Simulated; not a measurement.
Start of a relaxation of (CdSe)7/(HgTe)5 zinc blende (110) superlattice on CdSe (CdSe held in this type, which need not be the stable form):

```yaml
crystal:
  lattice:
    - [4.38166, 0.00000, 0.00000]
    - [0.00000, 6.19481, 0.00000]
    - [0.00000, 0.00000, 27.63939]
  atoms:
    - { symbol: Cd, position: [0.00000, 0.00000, 0.00000] }
    - { symbol: Se, position: [0.50000, 0.25000, 0.00000] }
    - { symbol: Cd, position: [0.50000, 0.50000, 0.07926] }
    - { symbol: Se, position: [0.00000, 0.75000, 0.07926] }
    - { symbol: Cd, position: [0.00000, 0.00000, 0.15853] }
    - { symbol: Se, position: [0.50000, 0.25000, 0.15853] }
    - { symbol: Cd, position: [0.50000, 0.50000, 0.23779] }
    - { symbol: Se, position: [0.00000, 0.75000, 0.23779] }
    - { symbol: Cd, position: [0.00000, 0.00000, 0.31706] }
    - { symbol: Se, position: [0.50000, 0.25000, 0.31706] }
    - { symbol: Cd, position: [0.50000, 0.50000, 0.39632] }
    - { symbol: Se, position: [0.00000, 0.75000, 0.39632] }
    - { symbol: Cd, position: [0.00000, 0.00000, 0.47559] }
    - { symbol: Se, position: [0.50000, 0.25000, 0.47559] }
    - { symbol: Hg, position: [0.50000, 0.50000, 0.55974] }
    - { symbol: Te, position: [0.00000, 0.75000, 0.55974] }
    - { symbol: Hg, position: [0.00000, 0.00000, 0.64876] }
    - { symbol: Te, position: [0.50000, 0.25000, 0.64876] }
    - { symbol: Hg, position: [0.50000, 0.50000, 0.73779] }
    - { symbol: Te, position: [0.00000, 0.75000, 0.73779] }
    - { symbol: Hg, position: [0.00000, 0.00000, 0.82682] }
    - { symbol: Te, position: [0.50000, 0.25000, 0.82682] }
    - { symbol: Hg, position: [0.50000, 0.50000, 0.91585] }
    - { symbol: Te, position: [0.00000, 0.75000, 0.91585] }
```

Method: PBE (plane waves to 420 eV, PAW). Scalar-relativistic, without spin–orbit coupling. Its k-point mesh 7×5×1, Fermi–Dirac width 0.01 eV.

Held fixed: cell quantities a, b, angles; free forces relaxed under 0.02 eV/Å.

### Question
What does it relax into, and how much energy is released?

### Answer
The energy falls by 0.446 eV, and the end has space group Pmm2, which the start had and the run cannot lower.

```yaml
crystal:
  lattice:
    - [4.38166, 0.00000, 0.00000]
    - [0.00000, 6.19481, 0.00000]
    - [0.00000, 0.00000, 27.90160]
  atoms:
    - { symbol: Cd, position: [0.00000, 0.00666, 0.00354] }
    - { symbol: Se, position: [0.50000, 0.25267, 0.00209] }
    - { symbol: Cd, position: [0.50000, 0.50469, 0.08045] }
    - { symbol: Se, position: [0.00000, 0.75342, 0.08107] }
    - { symbol: Cd, position: [0.00000, 0.00415, 0.15954] }
    - { symbol: Se, position: [0.50000, 0.25415, 0.15904] }
    - { symbol: Cd, position: [0.50000, 0.50328, 0.23779] }
    - { symbol: Se, position: [0.00000, 0.75324, 0.23779] }
    - { symbol: Cd, position: [0.00000, 0.00415, 0.31605] }
    - { symbol: Se, position: [0.50000, 0.25415, 0.31655] }
    - { symbol: Cd, position: [0.50000, 0.50469, 0.39514] }
    - { symbol: Se, position: [0.00000, 0.75342, 0.39452] }
    - { symbol: Cd, position: [0.00000, 0.00666, 0.47205] }
    - { symbol: Se, position: [0.50000, 0.25267, 0.47350] }
    - { symbol: Hg, position: [0.50000, 0.47658, 0.55691] }
    - { symbol: Te, position: [0.00000, 0.76111, 0.55857] }
    - { symbol: Hg, position: [0.00000, 0.97764, 0.64809] }
    - { symbol: Te, position: [0.50000, 0.26152, 0.64766] }
    - { symbol: Hg, position: [0.50000, 0.47746, 0.73779] }
    - { symbol: Te, position: [0.00000, 0.76084, 0.73779] }
    - { symbol: Hg, position: [0.00000, 0.97764, 0.82750] }
    - { symbol: Te, position: [0.50000, 0.26152, 0.82793] }
    - { symbol: Hg, position: [0.50000, 0.47658, 0.91868] }
    - { symbol: Te, position: [0.00000, 0.76111, 0.91702] }
```
